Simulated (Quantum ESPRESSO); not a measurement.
A self-consistent single point of GaP (R3m, 2 atoms in the cell) with Quantum ESPRESSO.

Level of theory: PBE, GBRV 1.5 ultrasoft (PBE) pseudopotentials (plane waves; Quantum ESPRESSO).

```xyz
2
Lattice="1.9326 -1.1158 3.1560 0.0000 2.2316 3.1560 -1.9326 -1.1158 3.1560" Properties=species:S:1:pos:R:3 pbc="T T T"
Ga     0.0000     0.0000     0.0500
P      0.0000     0.0000     2.3670
```

Reference input (self-consistent single point, DFT, PBE, plane waves, GBRV 1.5 ultrasoft (PBE) pseudopotentials): ecutwfc = 50 Ry; ecutrho = 250 Ry; occupations = smearing; smearing = fd; degauss = 0.00147 Ry; potentials = {Ga: ga_pbe_v1.4.uspp.F.UPF, P: p_pbe_v1.5.uspp.F.UPF}; K_POINTS = automatic 7 7 7 0 0 0; conv_thr = 1e-09 Ry. This run's input differs from it in these lines:

```diff
@@ -20,3 +20,3 @@
 &electrons
- conv_thr = 1.0d-9,
+ conv_thr = 7.3e-03,
 /
```

Output, abridged:

```
     Self-consistent Calculation

     iteration #  1     ecut=    50.00 Ry     beta= 0.70

     total energy              =    -426.12181214 Ry
     estimated scf accuracy    <       7.20452042 Ry

     iteration #  2     ecut=    50.00 Ry     beta= 0.70

     total energy              =    -430.14729116 Ry
     estimated scf accuracy    <       7.31377448 Ry

     iteration #  3     ecut=    50.00 Ry     beta= 0.70

     total energy              =    -430.96132070 Ry
     estimated scf accuracy    <       0.49857978 Ry

     iteration #  4     ecut=    50.00 Ry     beta= 0.70

     total energy              =    -430.89231783 Ry
     estimated scf accuracy    <       0.16693620 Ry

     iteration #  5     ecut=    50.00 Ry     beta= 0.70
     End of self-consistent calculation

     the Fermi energy is     8.6223 ev

!    total energy              =    -430.92010200 Ry
     estimated scf accuracy    <       0.00270237 Ry
     smearing contrib. (-TS)   =      -0.00000000 Ry
     internal energy E=F+TS    =    -430.92010200 Ry

     convergence has been achieved in   5 iterations

     Forces acting on atoms (cartesian axes, Ry/au):

     atom    1 type  1   force =     0.00000000   -0.00000000   -0.02265409
     atom    2 type  2   force =     0.00000000    0.00000000    0.02265409

     Total force =     0.032038     Total SCF correction =     0.003345
     SCF correction compared to forces is large: reduce conv_thr to get better values

          total   stress  (Ry/bohr**3)                   (kbar)     P=     1197.22
   0.00807898   0.00000000  -0.00000000         1188.46        0.00       -0.00
  -0.00000000   0.00807898   0.00000000           -0.00     1188.46        0.00
   0.00000000   0.00000000   0.00825769            0.00        0.00     1214.75

   JOB DONE.
```

The run converged in 5 iterations. Against the reference run the free energy rises by 14.6 meV/atom, the pressure goes from 1.70 to 119.7 GPa, the largest force goes from 0.538 to 0.582 eV/Å and the gap on the mesh moves little (1.509 to 1.506 eV). The full log also holds: “SCF correction compared to forces is large: reduce conv_thr to get better values”.

The starting cell has typed, rounded lattice constants, without a prior relaxation at this level. Its lattice was rescaled by up to half a per cent. One atom was moved a little off its site on purpose. The pressure of about 120 GPa is an artefact of the loose conv_thr, not a sign of a compressed cell: the same cell gives 1.70 GPa in the tightly converged reference run.
